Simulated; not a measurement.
Consider CoBiO3 (space group P4mm, No. 99; a = 3.680 Å, c = 4.132 Å; non-magnetic; a cell from a computed database, its experimental status unchecked). Axes: x, y, z lie along a, b, c of the conventional cell.

Computed with PBEsol/PAW, no spin-orbit coupling.

Before the change:

The shortest interatomic distance is 1.836 Å and the pressure comes out as 0.0 GPa.

Now apply this change: compressive biaxial strain of 3.44 % in the plane normal to [001], as in epitaxy on a mismatched substrate; the out-of-plane cell vector and the atoms relax.

Question: What does the calculation give for the shortest interatomic distance after the change?

Answer: The shortest interatomic distance drops by 0.0146 Å to 1.822 Å.

Question: What does the calculation give for the pressure after the change?

Answer: The pressure (mean of the normal stresses, compression positive) goes from zero to 8.6 GPa.

Without a gap, meshes like the base's 13×13×11 leave anisotropic stresses uncertain by several tenths of a GPa, and small strain energies with them. No phonon test of stability was made. Seeded moments were not kept for the base. No Hubbard U is applied and the magnetic state is the run's own (CoBiO3 not spin-polarised; CoBiO3 non-magnetic); other magnetic orders, which need larger cells, were not tried and can change the gap. All final runs are without spin polarisation.
